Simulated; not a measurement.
Ru on the 1x1 (110) surface of 3C silicon carbide (cut with top plane C + Si), one in a 2x2 cell, energies for each (54.3 Å²). Energies are against an atom of hcp Ru, without zero-point or thermal terms; each row is named by its start.

Host crystal: 3C silicon carbide, with a band gap (PBE, scalar-relativistic without spin-orbit coupling).

Calculation: PBE (plane waves to 420 eV, PAW).

Set-up: 49 atoms, 7.7 Å thick at the start under the adsorbate (thin: gaps and levels are the slab's own); mesh 3x3x1; 0.01 eV smearing; dipole correction on; 24 atoms held, the rest relaxed; each run with such symmetry as its start has; spin-polarised, no spin-orbit, no U, no dispersion correction.

A negative adsorption energy means that the adsorbate is more stable on the surface than in its reference. Starts that drift may end in the same place. Heights count from the host atoms within 0.3 Å of the top one. Moments of ungapped slabs depend on the mesh.

```
starting site             E_ads (eV)  height (Å)  nearest host atom (Å)   bonded to  change of the vacuum step (eV)  lateral drift (Å)  moment (μB)
------------------------  ----------  ----------  ---------------------  ----------  ------------------------------  -----------------  -----------
top C                           2.37        1.67                 C 1.89    C + 2 Si                           -1.27                0.9          2.0
top Si                          2.07        1.22                 C 2.13  2 C + 2 Si                           -0.85                2.0          0.0
over Si at depth 1.5 Å          1.80        1.10                 C 2.27  2 C + 3 Si                           -0.65                1.1          2.0
over C at depth 1.5 Å           2.07        1.22                 C 2.13  2 C + 2 Si                           -0.85                1.0          0.0
hollow beside Si                2.07        1.22                 C 2.13  2 C + 2 Si                           -0.85                1.2          0.0
hollow C-C-Si-Si                2.33        1.08                 C 2.17  2 C + 2 Si                           -0.94                0.1          1.7
bridge C-Si (span 3.9 Å)        1.79        0.91                 C 2.17  2 C + 3 Si                           -0.46                0.7          2.0
```
